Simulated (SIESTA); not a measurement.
A self-consistent single point of InN (P6_3mc, 12 atoms in the cell) with SIESTA.

Computed with SIESTA with GGA PBE, numerical atomic orbitals DZP, PseudoDojo PBE standard norm-conserving potentials (rewritten from UPF to PSML).

```
CELL_PARAMETERS angstrom
      3.48034     0.00000     0.00000
     -1.74017     3.01407     0.00000
      0.00000     0.00000    17.07790
ATOMIC_POSITIONS crystal
  In 0.00000 0.00000 0.00000
  In 0.00000 0.00000 0.50000
  In 0.66667 0.33333 0.83325
  In 0.33333 0.66667 0.33325
  In 0.66667 0.33333 0.16650
  In 0.33333 0.66667 0.66650
  N  0.00000 0.00000 0.87460
  N  0.00000 0.00000 0.37460
  N  0.66667 0.33333 0.70785
  N  0.33333 0.66667 0.20785
  N  0.66667 0.33333 0.04150
  N  0.33333 0.66667 0.54150
```

Reference input (self-consistent single point, DFT, GGA PBE, numerical atomic orbitals DZP, PseudoDojo PBE standard norm-conserving potentials (rewritten from UPF to PSML)): XC.functional = GGA; XC.authors = PBE; potentials = PseudoDojo PBE standard; PAO.BasisSize = DZP; PAO.EnergyShift = 0.005 Ry; MeshCutoff = 300 Ry; kgrid.MonkhorstPack = 7 7 2; OccupationFunction = FD; ElectronicTemperature = 0.1 eV; MaxSCFIterations = 150; SCF.Mixer.Method = Broyden; SCF.Mixer.Weight = 0.2. This run's input differs from it in these lines:

```diff
@@ -36,2 +36,3 @@
 PAO.EnergyShift              0.005 Ry
+PAO.BasisType                splitgauss
 MeshCutoff                   300 Ry
```

The program printed (abridged):

```
        iscf     Eharris(eV)        E_KS(eV)     FreeEng(eV)     dDmax    Ef(eV) dHmax(eV)
   scf:    1   -12434.253245   -12511.666346   -12511.666404  1.573471 -7.266205 13.238971
   scf:    2   -12547.374504   -12532.694144   -12532.696807  0.203650 -6.251943  4.835722
   scf:    3   -12537.480270   -12536.393275   -12536.401899  0.146109 -5.542291  0.753085
   scf:    4   -12536.447334   -12536.431834   -12536.440182  0.031106 -5.660950  0.217376
   scf:    5   -12536.441505   -12536.439708   -12536.448215  0.007986 -5.621920  0.045213
   scf:    6   -12536.439910   -12536.439810   -12536.448318  0.000736 -5.620689  0.040297
   scf:    7   -12536.440175   -12536.440004   -12536.448505  0.002148 -5.620519  0.008523
   scf:    8   -12536.440029   -12536.440017   -12536.448517  0.000574 -5.620165  0.001459
   scf:    9   -12536.440019   -12536.440018   -12536.448517  0.000112 -5.620081  0.000428
   scf:   10   -12536.440020   -12536.440019   -12536.448517  0.000048 -5.620111  0.000212
   scf:   11   -12536.440020   -12536.440019   -12536.448517  0.000012 -5.620103  0.000201
   scf:   12   -12536.440020   -12536.440019   -12536.448517  0.000007 -5.620100  0.000176
SCF Convergence by DM+H criterion
max |DM_out - DM_in|         :     0.0000072453
max |H_out - H_in|      (eV) :     0.0001764966
SCF cycle converged after 12 iterations

Using DM_out to compute the final energy and forces

siesta: E_KS(eV) =           -12536.4400

siesta: E_KS - E_eggbox =    -12536.4400

siesta: Atomic forces (eV/Ang):
     1   -0.000346    0.000208   -0.112869
     2    0.000346   -0.000208   -0.112869
     3    0.000329   -0.000194   -0.037170
     4   -0.000329    0.000194   -0.037170
     5   -0.000385    0.000226    0.013593
     6    0.000385   -0.000226    0.013593
     7   -0.000271    0.000162    0.092729
     8    0.000271   -0.000162    0.092729
     9   -0.000380    0.000225    0.079998
    10    0.000380   -0.000225    0.079998
    11    0.000326   -0.000194   -0.047298
   [... lines left out ...]
siesta: FreeEng =    -12536.448517
siesta: Cell volume =        179.147024 Ang**3
siesta:         141.52367304        137.31500990  kBar
   [... lines left out ...]
     1     0.929227   12.070773  In
     2     0.929227   12.070773  In
     3     0.919281   12.080719  In
     4     0.919281   12.080719  In
     5     0.911971   12.088029  In
     6     0.911971   12.088029  In
     7    -0.922064    5.922064  N
     8    -0.922064    5.922064  N
     9    -0.918307    5.918307  N
    10    -0.918307    5.918307  N
    11    -0.920107    5.920107  N
    12    -0.920107    5.920107  N
 Total    -0.000000
```

The run converged in 12 iterations. Against the reference run the free energy rises by 59.9 meV/atom, the pressure goes from 13.62 to 14.15 GPa and the largest force hardly changes (0.111 to 0.113 eV/Å).

The starting cell was generated: these elements placed on a structure prototype, without a prior relaxation; it need not be a known phase or ordering of this composition. Its lattice was rescaled by a random factor within 2.5 % of one. Values carry the incompleteness of an atom-centred basis. The run gives no clean gap (levels at the Fermi energy touch, overlap or are partly filled at this smearing), which alone does not show that the compound is a metal.

Cost on one core of a shared machine: roughly 2 min.
